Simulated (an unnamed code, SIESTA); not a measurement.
An unnamed-code input for a self-consistent single point of BW (I4_1/amd, 8 atoms in the cell) (DFT, PBEsol, plane waves, PAW files made with PBE):

Unnamed-code input:
```yaml
crystal:
  lattice:
    - [-1.549904, 1.549904, 8.376058]
    - [1.549904, -1.549904, 8.376058]
    - [1.549904, 1.549904, -8.376058]
  atoms:
    - { symbol: B, position_ang: [1.549904, 0.000000, 6.806552] }
    - { symbol: B, position_ang: [0.000000, -0.000000, 10.994581] }
    - { symbol: B, position_ang: [-0.000000, 0.000000, 5.757535] }
    - { symbol: B, position_ang: [1.549904, -0.000000, 1.569506] }
    - { symbol: W, position_ang: [0.000000, 1.549904, 0.889872] }
    - { symbol: W, position_ang: [-0.000000, 0.000000, 13.453959] }
    - { symbol: W, position_ang: [0.000000, -0.000000, 3.298157] }
    - { symbol: W, position_ang: [-0.000000, 1.549904, 7.486186] }
kpoints:
  mp_grid: { grid: [7, 7, 7] }
hamiltonian:
  xc: pbesol
  pseudopotentials: { paw: { folder: ./paw }, kind: paw }
scf:
  occupations: { method: fermi_dirac, width: 0.0073 Ry }
output:
  forces: true
  eigenvalues: true
  stress: true
```

Q: Translate this input to SIESTA.

A: One input that does it (others would too):

```
# files in the folder: B.psml W.psml (PseudoDojo PBEsol standard)
SystemName  BW
SystemLabel bw

NumberOfAtoms                8
NumberOfSpecies              2
%block ChemicalSpeciesLabel
  1 5 B
  2 74 W
%endblock ChemicalSpeciesLabel
LatticeConstant              1.0 Ang
%block LatticeVectors
    -1.549904000    1.549904000    8.376058000
     1.549904000   -1.549904000    8.376058000
     1.549904000    1.549904000   -8.376058000
%endblock LatticeVectors
AtomicCoordinatesFormat      Ang
%block AtomicCoordinatesAndAtomicSpecies
     1.549904000    0.000000000    6.806552252  1
     0.000000000   -0.000000000   10.994581252  1
    -0.000000000    0.000000000    5.757534748  1
     1.549904000   -0.000000000    1.569505748  1
     0.000000000    1.549904000    0.889872402  2
    -0.000000000    0.000000000   13.453959402  2
     0.000000000   -0.000000000    3.298156598  2
    -0.000000000    1.549904000    7.486185598  2
%endblock AtomicCoordinatesAndAtomicSpecies

XC.functional                GGA
XC.authors                   PBEsol
PAO.BasisSize                DZP
PAO.EnergyShift              0.005 Ry
MeshCutoff                   300 Ry
%block kgrid.MonkhorstPack
    7   0   0  0.0
    0   7   0  0.0
    0   0   7  0.0
%endblock kgrid.MonkhorstPack
OccupationFunction           FD
ElectronicTemperature        1160.45 K

MaxSCFIterations             150
SCF.Mixer.Method             Pulay
SCF.Mixer.Weight             0.2
SCF.Mixer.History            6
SCF.DM.Tolerance             1.0E-04
Diag.ParallelOverK           true
WriteForces                  true
Charge.Mulliken              end
```

Basis, cutoffs, solver keys and any potentials are the target program's own. This input uses DFT, GGA PBEsol, numerical atomic orbitals DZP, PseudoDojo PBEsol standard norm-conserving potentials (rewritten from UPF to PSML). The width in Ry is rounded to four decimals.

The starting cell comes from a database of computed structures (which also holds hypothetical and non-ambient phases and stackings), without a prior relaxation at this level. Its lattice was rescaled by a random factor within 2.5 % of one.
